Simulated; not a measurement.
Structures of equal composition on the (100) surface of rock-salt TaC: a layer of Mo, one atom over each C; a layer of Mo, one atom over each Ta. The slabs share one bottom face, and each structure is named by its start. These are constructed structures in small cells; real faces may alloy, dewet or reconstruct in larger ones, and not all known structures of the face are among them. Slabs of about 14 Å with all that they carry, Fermi-Dirac smearing of 0.1 eV. Bottom of the slabs: a bare face, its two planes held. Relaxed from the named starts with such symmetry as they have, on meshes of like density; energies extrapolated to zero smearing; no spin-orbit coupling, no U. Spin-polarised runs, if any, are marked in brackets, and their order is one that fits the cell; the others ran without spin.

Host crystal: rock-salt TaC, a metal or without a clear band gap (PBE).

All values below come from PBE (plane waves to 420 eV, PAW).

Put the candidates in order of energy per 1x1 cell, lowest first, for PBE.

a layer of Mo, one atom over each C (0.000 eV), a layer of Mo, one atom over each Ta (2.769 eV)
